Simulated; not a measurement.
Starting structure for a constructed model of the (111) surface of fcc Ni, ferromagnetic, a pseudomorphic layer of Mn in the other hollow (bottom of the slab: a bare face, its two planes held).

```yaml
crystal:
  lattice:
    - [2.48857, 0.00000, 0.00000]
    - [-1.24429, 2.15517, 0.00000]
    - [0.00000, 0.00000, 29.00000]
  atoms:
    - { symbol: Ni, position: [0.33333, 0.66667, 0.28441] }
    - { symbol: Ni, position: [0.66667, 0.33333, 0.35447] }
    - { symbol: Ni, position: [0.00000, 0.00000, 0.42454] }
    - { symbol: Ni, position: [0.33333, 0.66667, 0.49461] }
    - { symbol: Ni, position: [0.66667, 0.33333, 0.56467] }
    - { symbol: Ni, position: [0.00000, 0.00000, 0.63474] }
    - { symbol: Mn, position: [0.66667, 0.33333, 0.71559] }
```

The numbers are results of PBE (plane waves to 420 eV, PAW), not measurements.

Model: 7-atom slab, 12.5 Å thick at the start, 17x17x1 mesh, Fermi-Dirac 0.1 eV, dipole correction, 2 atoms held, the rest relaxed; start symmetry kept, larger cells not searched; spin-polarised, with the Mn moment started parallel to those of Ni (the 1x1 cell can't hold antiferromagnetic order within the Mn layer), no spin-orbit, no U. Held atoms (counted from 1): 1, 2.

### Question
Which atoms move most when this structure relaxes, how far, and what energy is gained?

### Answer
the energy falls by 0.14 eV. The run ends with a moment of 5.3 μB a cell, Mn still parallel to Ni but down to 1.5 μB from a start of 4.0; the inward move belongs to this magnetic state, and another order within the Mn layer could change it. In PBE it is, or lies within 0.01 eV a 1x1 cell of, the lowest of the 2 structures of its composition computed so far; larger cells were not tried. Moves over a fifth of the largest (Å, atoms counted from 1):

```
atom    Δx    Δy     Δz
----  ----  ----  -----
Mn7   0.00  0.00  -0.31
```

Path of the relaxation:

```csv
step,E − E_final (eV),largest force component (eV/Å)
1,0.139,0.832
2,0.017,0.343
3,0.006,0.110
4,0.002,0.096
6,0.000,0.041
7,0.000,0.023
8,0.000,0.002
```
